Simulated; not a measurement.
# (Hf,Y,Nb)OO: Hf6NbYO16

A 24-atom cell of (Hf,Y,Nb)OO started in the polar orthorhombic (Pca2_1) structure, site fractions Hf 0.750, Y 0.125, Nb 0.125, short-range order -0.15 in the first shell of the mixed sites (0 is random, a negative value favours unlike neighbours), space group P1 at the end.

Methods: PBE (plane waves to 420 eV, PAW); PBE with spin-orbit coupling (plane waves to 420 eV, PAW). Geometries and values that name no level are of the first. Values not marked SOC have no spin–orbit coupling; the runs are not spin-polarised; PBE gaps are too small against experiment. Its k-point mesh 4×4×4, Fermi–Dirac width 0.01 eV.

* **volume per atom**: 11.55 Å³
* **Hf–O bonds**: 2.170 Å on average, from 2.001 to 2.345 (42)
* **O–Y bonds**: 2.396 Å on average, from 2.170 to 2.999 (8)
* **Nb–O bonds**: 2.092 Å on average, from 1.893 to 2.300 (7)
* **PBE gap over the mesh and listed points off it**: 3.20 eV
* **PBE+SOC gap over the mesh and listed points off it**: 3.19 eV

```xyz
24
Lattice="0.0228 5.0709 5.1110 -0.0169 -5.1038 5.1437 5.2920 -5.0667 0.0194" Properties=species:S:1:pos:R:3 pbc="T T T"
Hf     0.1699    -3.7415     6.3840
Nb     0.1949     1.3118     6.3493
Hf     5.0915    -6.4652     3.8422
Hf     5.1838    -1.3574     3.8358
Hf     2.5136     1.3256     3.8033
Y      2.5315    -3.7723     3.7529
Hf     2.8331    -1.3844     6.3333
Hf     2.7841    -6.4582     6.3492
O      1.9079    -4.8009     7.1599
O      1.8843     0.3490     6.8808
O      3.4037    -5.5501     4.6399
O      3.3525    -0.4134     4.4864
O      0.6530     0.3953     4.5369
O      0.6872    -4.8330     4.6504
O      4.4761    -5.3261     2.0810
O      4.6314    -5.2660     7.1225
O      3.8641    -2.7424     7.6453
O      3.9364    -2.5640     2.4699
O      1.4785     2.6923     5.0671
O      1.3642    -2.2947     5.0983
O      4.0598    -7.9265     5.0812
O      4.2004    -2.7031     5.1640
O      1.2577    -2.3490     7.6583
O      1.0950    -2.4067     2.4227
```
